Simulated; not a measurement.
PtSe2 on PtSe2 on PtSe2 (PtSe2 octahedral (1T); facing Se atop Se, which symmetry holds and which is mostly a maximum against sliding), space group P3m1.

```
CELL_PARAMETERS angstrom
      3.70673     0.00000     0.00000
     -1.85337     3.21013     0.00000
      0.00000     0.00000    32.06000
ATOMIC_POSITIONS crystal
  Se 0.66667 0.33333 0.26436
  Pt 0.00000 0.00000 0.30573
  Se 0.33333 0.66667 0.34694
  Se 0.33333 0.66667 0.45882
  Pt 0.00000 0.00000 0.50008
  Se 0.66667 0.33333 0.54134
  Se 0.66667 0.33333 0.65298
  Pt 0.00000 0.00000 0.69420
  Se 0.33333 0.66667 0.73556
```

Calculation: PBE+D3(BJ) (plane waves to 420 eV, PAW). Scalar-relativistic, without spin–orbit coupling; PBE gaps are too small against experiment. Its k-point mesh 9×9×1, Fermi–Dirac width 0.01 eV. A dipole correction is on.

**Question.** List the levels next to the gap at Γ, from the top of the valence band (E_v, the highest on the k-point mesh, which lies away from Γ; the table ends after a fixed count of bands, which can cut a degenerate set).

**Answer.** 
```csv
band,E − E_v (eV)
v4,-0.438
v3,-0.398
v2,-0.398
v1,-0.369
c1,2.450
c2,2.450
c3,2.532
c4,2.532
```
